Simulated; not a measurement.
## NH3 on the 1x1 (100) surface of fcc Cu, one in a 2x2 cell, started at the site 'top Cu'

Computed with r2SCAN, at the PBE geometry (plane waves to 500 eV, PAW).

Slab: 20 atoms, 5.3 Å thick at the start under the adsorbate (thin: gaps and levels are the slab's own); k 6x6x1, smearing 0.1 eV, dipole-corrected; single point; on the structure that PBE left under its start's symmetry; no spin, no spin-orbit, no U, no dispersion correction. At the end it is bonded to Cu. In PBE it is, or lies within 0.03 eV of, the lowest of the starts that converged; the order may differ at this level.

The adsorption energy against NH3(g) at the same level is -0.52 eV. The work function of the top face comes out as 2.22 eV. The change of the work function is -2.32 eV, the change of the step from the bottom to the top vacuum level, against the clean slab is -2.33 eV and the height of the binding atom over the mean of the host atoms within 0.3 Å of the top one is 4.265 bohr. The nearest host atoms of the binding atom comes out as Cu at 2.13 Å, Cu at 3.42 Å, Cu at 3.45 Å and the cost is around 5 core-minutes (rough).

A negative adsorption energy means that the adsorbate is more stable on the surface than in its reference.
